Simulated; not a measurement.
The reference is Ta2Se (space group P4/nmm, No. 129; a = 3.3666 Å, c = 10.0006 Å; layered, stacked along the Cartesian z axis). Axes: x, y, z lie along a, b, c of the conventional cell.

Calculations: r2SCAN+rVV10 (plane waves to 500 eV, PAW, spin-orbit coupling left out).

Strains are applied to the cell and any free atomic positions relax; under biaxial strain the out-of-plane vector relaxes too.

One change was made to it. Results:

The shortest interatomic distance rises by 0.0545 Å (2.670 Å → 2.725 Å); the pressure (mean of the normal stresses, compression positive) goes from zero to -7.6 GPa; the band gap is still zero.

Task: What was done to the base?
A. uniaxial strain ε_xx = −1.13 %
B. uniaxial strain ε_zz = −0.38 %
C. biaxial strain +3.56 %, plane normal [001], relaxed out of plane
D. isotropic strain +0.45 %

Result: C, biaxial strain +3.56 %, plane normal [001], relaxed out of plane. For comparison, the pressure in the other runs: uniaxial strain ε_zz = −0.38 % gives 0.2 GPa; isotropic strain +0.45 % gives -1.4 GPa; uniaxial strain ε_xx = −1.13 % gives 1.6 GPa.

Without a gap, meshes like the base's 14×14×5 leave anisotropic stresses uncertain by several tenths of a GPa, and small strain energies with them. With Ta present, leaving out spin-orbit coupling can change the bands near the Fermi level. No phonon test of stability was made. The final runs are not spin-polarised. The zero gap is as expected: Ta2Se is a metal-rich compound with Ta–Ta bonding, and a metal.

The program is a quantum-chemistry and plane-wave code.
